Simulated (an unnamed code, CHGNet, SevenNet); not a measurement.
## SiS2 (I-42d, No. 122, 6 atoms in the cell; start COD 1528804; the formula has other measured phases): properties by level of theory

```csv
level (code),lattice constant a (Å),c axis length (Å)
CHGNet 0.3.0,5.621,8.854
SevenNet-0,5.653,8.718
r²SCAN+rVV10 (unnamed code),5.461,8.728
```

Caveats: the relaxation could not lower the start's symmetry, so the cell can be a saddle point above a distorted one (CHGNet 0.3.0, SevenNet-0). The unnamed code's density-functional and Hartree–Fock values are scalar-relativistic unless marked +SOC, with PAW data made under PBE.

The computed numbers hold no vibrational or temperature effects.

The unnamed code is an electronic-structure program.
